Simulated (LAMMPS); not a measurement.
Symmetric tilt boundaries about [1-10] in C (diamond structure) at 0 K, each the lowest of many starting structures.

Level of theory: classical force field (static), pair style gw, file SiC.gw; code LAMMPS.

| rotation (°) | energy | Σ | excess volume | plane |
|---|---|---|---|---|
| 38.9 | 1.34 J/m² | 9 | 0.17 Å | (114) |
| 70.5 | 1.40 J/m² | 3 | 0.23 Å | (112) |
| 109 | 0.000 J/m² | 3 | 0.03 Å | (111) |

Caution: the potential SiC.gw is made for SiC, not for the elements. It gives diamond a lattice constant of 3.86 Å, far too long, and a C11 of 224 GPa, far too soft, so these boundary energies are not those of real diamond.

The (111) twin costs nothing here because the potential reaches only nearest neighbours, whose bonds the twin leaves intact. Its excess volume should then be zero too, so the 0.03 Å is numerical error.

Caution: for some boundaries under three starts reached the lowest energy, so a lower structure may have been missed.
